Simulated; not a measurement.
# How far PBE and r2SCAN part for CdSe, strain tensor (xx, yy, zz, yz, xz, xy) = (−0.26, −0.12, +1.90, +0.48, +0.35, −0.11) %

Consider CdSe in the zinc blende structure (space group F-43m, No. 216; a = 6.1964 Å). Axes: x, y, z lie along the cube axes.

(Cell as relaxed with PBE.)

Levels (PAW, earlier PAW set): PBE (420 eV, scalar-relativistic without spin-orbit coupling); r2SCAN (500 eV, without spin-orbit coupling).

Each level relaxes its own structure.

```json
[
 {"base": "volume per atom", "PBE": "29.74 Å³", "r2SCAN": "28.84 Å³"},
 {"base": "lattice parameter a", "PBE": "6.196 Å", "r2SCAN": "6.133 Å"},
 {"base": "band gap", "PBE": "0.49 eV", "r2SCAN": "1.03 eV"}
]
```

The change: the symmetric strain tensor [-0.0026 -0.0010 0.0034; -0.0010 -0.0012 0.0048; 0.0034 0.0048 0.0190]; the atoms relax in the strained cell.

```tsv
quantity	PBE	r2SCAN
stress (xx, yy, zz, yz, xz, xy; compression positive)	(-0.52, -0.55, -0.92, -0.20, -0.14, 0.04) GPa	(withheld)
shortest interatomic distance	2.693 Å	(withheld)
energy relative to the base (free energy F)	+1.7 meV/atom	(withheld)
```

Q: What does r2SCAN give?

A: 
- stress (xx, yy, zz, yz, xz, xy; compression positive), r2SCAN: (-0.61, -0.64, -1.01, -0.21, -0.15, 0.05) GPa
- shortest interatomic distance, r2SCAN: 2.667 Å
- energy relative to the base (free energy F), r2SCAN: +1.8 meV/atom

PBE's shortest interatomic distance lies 0.0268 Å above r2SCAN's (1.0 %). Neither level is exact; r2SCAN is the comparison here, not a measurement.

Stability against distortions was not tested.
